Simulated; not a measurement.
**Response to strain in TiC**

Start from TiC in the rock salt structure (space group Fm-3m, No. 225; a = 4.328 Å; relaxed with 0.1 eV smearing). Axes: x, y, z lie along the cube axes.

Strains are applied to the cell and any free atomic positions relax; under biaxial strain the out-of-plane vector relaxes too.

The values are results of r2SCAN, scalar-relativistic without spin-orbit coupling, not measurements.

Candidates:
(a) biaxial strain −2.08 %, plane normal [111], relaxed out of plane
(b) biaxial strain −1.67 %, plane normal [111], relaxed out of plane
(c) biaxial strain −0.42 %, plane normal [111], relaxed out of plane
(d) biaxial strain −0.83 %, plane normal [111], relaxed out of plane

Notes on the quantities. energy relative to the base: free energy F.

Q: Order them by energy relative to the base, lowest first.

A: (c) biaxial strain −0.42 %, plane normal [111], relaxed out of plane (+0.7 meV/atom), (d) biaxial strain −0.83 %, plane normal [111], relaxed out of plane (+2.6 meV/atom), (b) biaxial strain −1.67 %, plane normal [111], relaxed out of plane (+11 meV/atom), (a) biaxial strain −2.08 %, plane normal [111], relaxed out of plane (+17 meV/atom)

Stability against distortions was not tested. The final runs are not spin-polarised.
